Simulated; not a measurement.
The parent structure is ZnSe in the zinc blende structure (space group F-43m, No. 216; a = 5.666 Å).

Now apply this change: every Se is replaced by Te; the structure is relaxed again.

Levels (PAW, earlier PAW set): r2SCAN (500 eV, spin-orbit coupling left out); HSE06 (420 eV, scalar-relativistic without spin-orbit coupling); HSE06+SOC (420 eV, spin-orbit coupling included).

At the geometry relaxed with r2SCAN, these levels gave the following band gaps, in shuffled order: (a) 1.78 eV, (b) 2.23 eV, (c) 1.92 eV.

Question: Match each gap to its level.

Answer: (a) r2SCAN; (b) HSE06; (c) HSE06+SOC.

Single points use the geometry relaxed with r2SCAN. The spin-orbit shifts are approximate. With Te present, leaving out spin-orbit coupling can change the band edges. Whether these cells are dynamically stable was not tested.
